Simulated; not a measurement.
composition Si15B, cell Si60B4, brought to this temperature after a much hotter stage [in the run: it was liquid; mean temperature 2284 K (target 2340 K); density 2.36 g/cm³; one k-point, which a denser mesh shifts by 0.1 GPa in pressure and 0.09 eV/Å in forces]. The solute's share, one atom in sixteen, is far above doping levels in devices. Bonds are counted up to B-B 2.42 Å, B-Si 2.90 Å.

Q: What distribution of B-Si-B angles does PBE give?

A: mean 75°, standard deviation 35°. Four B atoms over 6.1 ps give few such angles, so single bins are noisy. The peak near 40° comes from two B atoms bonded to each other and to the same Si, and its weight, and with it the mean, hangs on how often B atoms paired in this short run.
```json
[
 {"angle (°)": "1.5", "p (1/°)": "0.0000"},
 {"angle (°)": "4.5", "p (1/°)": "0.0000"},
 {"angle (°)": "7.5", "p (1/°)": "0.0000"},
 {"angle (°)": "10.5", "p (1/°)": "0.0000"},
 {"angle (°)": "13.5", "p (1/°)": "0.0000"},
 {"angle (°)": "16.5", "p (1/°)": "0.0000"},
 {"angle (°)": "19.5", "p (1/°)": "0.0000"},
 {"angle (°)": "22.5", "p (1/°)": "0.0000"},
 {"angle (°)": "25.5", "p (1/°)": "0.0000"},
 {"angle (°)": "28.5", "p (1/°)": "0.0007"},
 {"angle (°)": "31.5", "p (1/°)": "0.0054"},
 {"angle (°)": "34.5", "p (1/°)": "0.0129"},
 {"angle (°)": "37.5", "p (1/°)": "0.0305"},
 {"angle (°)": "40.5", "p (1/°)": "0.0278"},
 {"angle (°)": "43.5", "p (1/°)": "0.0345"},
 {"angle (°)": "46.5", "p (1/°)": "0.0135"},
 {"angle (°)": "49.5", "p (1/°)": "0.0108"},
 {"angle (°)": "52.5", "p (1/°)": "0.0135"},
 {"angle (°)": "55.5", "p (1/°)": "0.0102"},
 {"angle (°)": "58.5", "p (1/°)": "0.0068"},
 {"angle (°)": "61.5", "p (1/°)": "0.0041"},
 {"angle (°)": "64.5", "p (1/°)": "0.0027"},
 {"angle (°)": "67.5", "p (1/°)": "0.0034"},
 {"angle (°)": "70.5", "p (1/°)": "0.0020"},
 {"angle (°)": "73.5", "p (1/°)": "0.0034"},
 {"angle (°)": "76.5", "p (1/°)": "0.0034"},
 {"angle (°)": "79.5", "p (1/°)": "0.0061"},
 {"angle (°)": "82.5", "p (1/°)": "0.0047"},
 {"angle (°)": "85.5", "p (1/°)": "0.0047"},
 {"angle (°)": "88.5", "p (1/°)": "0.0075"},
 {"angle (°)": "91.5", "p (1/°)": "0.0068"},
 {"angle (°)": "94.5", "p (1/°)": "0.0088"},
 {"angle (°)": "97.5", "p (1/°)": "0.0102"},
 {"angle (°)": "100.5", "p (1/°)": "0.0068"},
 {"angle (°)": "103.5", "p (1/°)": "0.0088"},
 {"angle (°)": "106.5", "p (1/°)": "0.0068"},
 {"angle (°)": "109.5", "p (1/°)": "0.0068"},
 {"angle (°)": "112.5", "p (1/°)": "0.0068"},
 {"angle (°)": "115.5", "p (1/°)": "0.0034"},
 {"angle (°)": "118.5", "p (1/°)": "0.0122"},
 {"angle (°)": "121.5", "p (1/°)": "0.0081"},
 {"angle (°)": "124.5", "p (1/°)": "0.0088"},
 {"angle (°)": "127.5", "p (1/°)": "0.0061"},
 {"angle (°)": "130.5", "p (1/°)": "0.0047"},
 {"angle (°)": "133.5", "p (1/°)": "0.0034"},
 {"angle (°)": "136.5", "p (1/°)": "0.0020"},
 {"angle (°)": "139.5", "p (1/°)": "0.0014"},
 {"angle (°)": "142.5", "p (1/°)": "0.0014"},
 {"angle (°)": "145.5", "p (1/°)": "0.0061"},
 {"angle (°)": "148.5", "p (1/°)": "0.0041"},
 {"angle (°)": "151.5", "p (1/°)": "0.0000"},
 {"angle (°)": "154.5", "p (1/°)": "0.0000"},
 {"angle (°)": "157.5", "p (1/°)": "0.0007"},
 {"angle (°)": "160.5", "p (1/°)": "0.0007"},
 {"angle (°)": "163.5", "p (1/°)": "0.0000"},
 {"angle (°)": "166.5", "p (1/°)": "0.0000"},
 {"angle (°)": "169.5", "p (1/°)": "0.0000"},
 {"angle (°)": "172.5", "p (1/°)": "0.0000"},
 {"angle (°)": "175.5", "p (1/°)": "0.0000"},
 {"angle (°)": "178.5", "p (1/°)": "0.0000"}
]
```
